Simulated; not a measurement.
# A constructed model of the (111) surface of fcc Rh, a pseudomorphic layer of Os in the host's stacking (bottom of the slab: a bare face, its two planes held)

Level of theory: PBE (plane waves to 420 eV, PAW).

Model: 7-atom slab, 13.6 Å thick at the start with caps and adatoms (thin: gaps and levels are the slab's own), 16x16x1 mesh, Fermi-Dirac 0.1 eV, dipole correction, 2 atoms held, the rest relaxed; held to the start's symmetry, so lower structures may exist; no spin, no spin-orbit, no U. It is one candidate, not shown to be the stable structure of the face.

The work function of the top face is 5.47 eV and the energy released by relaxation is 0.51 eV a cell. The latter depends on the chosen start, in which the Os layer sat 0.37 Å further out than in the relaxed slab, so it is no property of the surface itself. The cost is around 100 core-seconds (rough).
